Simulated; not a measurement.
Starting geometry of a relaxation of a model of amorphous In12Ga6Zn6O33, as a machine-learned potential (CHGNet) and a short ab initio anneal left it, thermal displacements included (the thermostat lags, so the frame can be far hotter than the set 300 K). It is a model cell: composition and starting density were chosen by hand, and all elements were melted together.

```xyz
57
Lattice="9.4022 0.0000 0.0000 0.0000 9.4022 0.0000 0.0000 0.0000 9.4022" Properties=species:S:1:pos:R:3 pbc="T T T"
In     5.4047     9.1985     6.8861
In     8.2724     2.0021     5.4461
In     4.5381     5.7685     8.1900
In     9.0725     2.5522     0.9426
In     8.0647     5.4276     2.4473
In     1.8738     0.7916     5.9555
In     2.8739     6.3965     5.3587
In     4.6265     7.1566     1.9385
In     8.0059     4.8525     8.3880
In     2.4391     9.1783     0.3291
In     6.4039     0.7921     9.3919
In     5.0972     0.5560     3.8460
Ga     4.8605     2.9959     6.4760
Ga     9.1598     6.2196     5.2070
Ga     8.8762     8.4437     7.6843
Ga     5.7282     3.7154     1.0872
Ga     3.2724     2.6558     1.0719
Ga     0.9848     3.5416     3.6083
Zn     4.4945     3.9850     3.5081
Zn     6.3429     6.2658     5.5969
Zn     1.5516     6.0297     8.8320
Zn     1.4805     3.8138     7.1173
Zn     7.7771     8.9369     2.9041
Zn     1.3770     7.9949     3.1086
O      7.1713     3.0471     0.1079
O      0.0224     0.5153     6.6773
O      1.0113     8.0892     8.7571
O      1.2881     4.8958     4.7649
O      4.3385     9.2637     8.8361
O      0.0931     4.9528     0.4269
O      6.2139     8.0724     2.7938
O      7.0708     8.6466     8.2723
O      3.5760     6.3922     0.3987
O      4.1811     3.8449     9.3701
O      5.5186     4.7335     6.6625
O      7.6389     5.5102     4.5327
O      9.0704     7.3933     2.9179
O      5.0879     2.0159     1.9674
O      2.8246     2.6074     6.4049
O      8.0566     0.7864     1.3071
O      2.5288     5.4304     7.2891
O      8.6619     6.6038     7.1170
O      4.1004     6.0195     3.7926
O      6.0165     1.5912     7.1991
O      5.9687     4.8889     2.4293
O      8.7590     3.4517     2.9173
O      7.0725     0.4430     4.6163
O      0.7290     1.8638     4.3529
O      2.8629     8.9337     2.3358
O      4.9747     7.2950     6.5420
O      6.4783     5.7146     0.1139
O      9.0123     3.5409     7.0834
O      3.6774     9.3976     5.4312
O      2.5916     3.3458     2.7423
O      1.2103     7.6767     5.0987
O      1.5849     1.6517     0.6906
O      5.0713     2.4993     4.6241
```

Method: PBE, scalar-relativistic without spin-orbit coupling (plane waves to 420 eV, PAW). Sampling: the zone centre alone; Fermi-Dirac width 0.02 eV; no spin polarisation. The cell is held.

Cut-offs for bonds: In-In 3.12 Å, In-Ga 2.90 Å, In-Zn 2.90 Å, In-O 2.66 Å, Ga-Ga 2.68 Å, Ga-Zn 2.68 Å, Ga-O 2.44 Å, Zn-Zn 2.68 Å, Zn-O 2.48 Å, O-O 1.58 Å. Two cations that share two anions don't count as bonded, nor two that share one unless they lie closer than In-In 3.04 Å, In-Ga 2.82 Å, In-Zn 2.82 Å, Ga-Ga 2.61 Å, Ga-Zn 2.61 Å, Zn-Zn 2.61 Å.

Task: What does the relaxation do?

Result: The energy falls by 147 meV/atom in 25 steps, and the largest force component goes from 3.35 to 0.012 eV/Å. The run converged. Stress components of up to 5.4 GPa stay. Mean coordination at one set of cut-offs (metal atoms count anions alone where O, N, F or Cl are present): In 4.75 to 5.08, Ga 4.17 to 4.17, Zn 3.50 to 4.00, O 3.12 to 3.33.

Task: Which 6 atoms move most, and how (Å, apart from the cell's own change and a common shift)?

Result: 
| atom | dx | dy | dz |
|---|---|---|---|
| O30 | 0.35 | -0.71 | -0.95 |
| O31 | -0.36 | 0.58 | -0.47 |
| O52 | -0.28 | -0.04 | -0.65 |
| In7 | 0.18 | 0.61 | 0.31 |
| O46 | 0.32 | 0.38 | -0.41 |
| In9 | -0.22 | -0.35 | -0.43 |
